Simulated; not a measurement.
# Migration barriers: interstitial Mg in corundum, charge state +2

Consider interstitial Mg in corundum, charge state +2. Calculation: PBE, PAW (plane waves to 420 eV).

120-site cell at the relaxed PBE lattice, the Γ point alone, smearing 0.01 eV, spin-restricted, no finite-size correction. Energies are static. The charge state is imposed; whether it is stable for some Fermi level was not computed. Sites that were not tried may lie lower.

Barriers: single points on a 2×2×2 k-point mesh shifted by half a step along c at the bands' geometries.

| Route | Start site over the lowest site run (eV) | Hop (Å) | Forward barrier (eV) | Backward barrier (eV) | Neighbours at the start | Neighbours at the saddle | Saddle order | Forward, on the band's own sampling (eV) |
|---|---|---|---|---|---|---|---|---|
| a concerted move, in which Mg travels most | 0.26 | 1.95 | 2.00 | 2.00 | Al at 2.30, Al at 2.46; 3 O at 1.92, 3 O at 2.07 Å | 3 O at 1.80 Å | first order | 2.00 |

The hop in the table joins two equivalent sites of the higher kind, so its barrier is not that for leaving the lowest site. Paths come from climbing-image nudged elastic band runs.   A further band (a concerted move, in which Mg travels most, 2.78 Å) gave 2.56 eV forward on its own sampling, 2.56 eV above the lowest site run, but a shoulder points to a second hump between its images, so it is not taken as a result. 1 more band(s) gave no usable saddle point.
